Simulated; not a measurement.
Base system: ZrS2 in the CdI2 type structure (space group P-3m1, No. 164; a = 3.635 Å, c = 5.720 Å; layered, stacked along the Cartesian z axis). Axes: x lies along a and z along c of the hexagonal cell.

The values are results of DFT with PBE-D3(BJ), PAW potentials and a 420 eV plane-wave cutoff, without spin-orbit coupling, not measurements.

Strains are applied to the cell and any free atomic positions relax.

One change was made to it. Results:

The band gap drops by 0.17 eV, from 0.66 eV to 0.49 eV; the energy grows by 3.3 meV/atom.

Problem. What was done to the base?
(A) uniaxial strain ε_zz = +1.00 %
(B) uniaxial strain ε_zz = −2.00 %
(C) uniaxial strain ε_zz = −1.50 %
(D) uniaxial strain ε_zz = −3.00 %
(E) uniaxial strain ε_zz = +0.50 %

Solution. D, uniaxial strain ε_zz = −3.00 %. For comparison, the band gap in the other runs: uniaxial strain ε_zz = +0.50 % gives 0.69 eV; uniaxial strain ε_zz = +1.00 % gives 0.71 eV; uniaxial strain ε_zz = −2.00 % gives 0.55 eV; uniaxial strain ε_zz = −1.50 % gives 0.57 eV.

Whether these cells are dynamically stable was not tested.
